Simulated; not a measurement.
Start of a relaxation of Co, three planes-slab on hcp Os, six planes-slab (a run towards one local minimum of the spacing) (layers strained to one cell; started ferromagnetic):

```
CELL_PARAMETERS angstrom
      2.71493     0.00000     0.00000
     -1.35746     2.35120     0.00000
      0.00000     0.00000    35.21000
ATOMIC_POSITIONS crystal
  Os 0.33333 0.66666 0.25561
  Os 0.66666 0.33333 0.31786
  Os 0.33333 0.66666 0.38012
  Os 0.66666 0.33333 0.44237
  Os 0.33333 0.66666 0.50463
  Os 0.66666 0.33333 0.56688
  Co 0.33333 0.66666 0.63079
  Co 0.00000 0.00000 0.68759
  Co 0.33333 0.66666 0.74439
```
Starting moments (μB, in the order of the record's atoms Os Os Os Os Os Os Co Co Co): 0.0 0.0 0.0 0.0 0.0 0.0 1.7 1.7 1.7.

The numbers are results of PBE+D3(BJ) (plane waves to 420 eV, PAW), not measurements. Spin–orbit coupling is left out. Its k-point mesh 18×18×1, Fermi–Dirac width 0.05 eV. A dipole correction is on.

Held fixed: the whole cell; x and y of atoms 8, 9 are held; free forces relaxed under 0.012 eV/Å.

Q: What does it relax into, and how much energy is released?

A: The energy falls by 0.372 eV, and the end has space group P3m1, which the start had and the run cannot lower; the largest move of an atom within the cell is 0.421 Å (Co9).

```
CELL_PARAMETERS angstrom
      2.71493     0.00000     0.00000
     -1.35746     2.35120     0.00000
      0.00000     0.00000    35.21000
ATOMIC_POSITIONS crystal
  Os 0.33333 0.66667 0.26249
  Os 0.66667 0.33333 0.32215
  Os 0.33333 0.66667 0.38367
  Os 0.66667 0.33333 0.44615
  Os 0.33333 0.66667 0.50775
  Os 0.66667 0.33333 0.56832
  Co 0.33333 0.66667 0.62646
  Co 0.00000 0.00000 0.68082
  Co 0.33333 0.66667 0.73244
```
Starting moments (μB, in the order of the record's atoms Os Os Os Os Os Os Co Co Co): 0.0 0.0 0.0 0.0 0.0 0.0 1.7 1.7 1.7.
